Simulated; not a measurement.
Base system: a 24-atom supercell of FeS2 (space group Pnnm, No. 58; a = 4.3675 Å, b = 5.3331 Å, c = 3.3444 Å; non-magnetic) at its relaxed geometry.

Calculations: PBEsol/PAW, spin-orbit coupling left out.

Base values:

| Quantity | Value |
|---|---|
| Pressure | 0.0 GPa |
| Mean distance from the defect site to its nearest host atoms | 2.20 Å |

The change: one Fe atom is replaced by Hg, atoms relaxed at fixed cell, starting from a slightly rattled geometry.

Tabulated Pauling electronegativity and covalent radius: Fe 1.83, 1.32 Å; Hg 2.00, 1.32 Å.

Q: How does this affect the total moment of the cell, pressure, mean distance from the defect site to its nearest host atoms and largest displacement of a host atom from its site in the perfect cell?

A: The total moment of the cell amounts to 0.0 μB; the pressure goes from zero to 12.3 GPa; the mean distance from the defect site to its nearest host atoms increases by 0.25 Å to 2.45 Å; the largest displacement of a host atom from its site in the perfect cell comes out as 0.27 Å.

Other magnetic orders, which the real material may have, were not ruled out. The cell is small, so the values are those of an ordered compound at a high defect concentration; dilute-limit values will differ. Starting moments died away, wholly or in part, for Hg on a Fe site and the base; another magnetic solution may exist. Spin-polarised in the final run: Hg on a Fe site; the other runs are not. The defect cell is spin-polarised and ends with 0.0 μB.
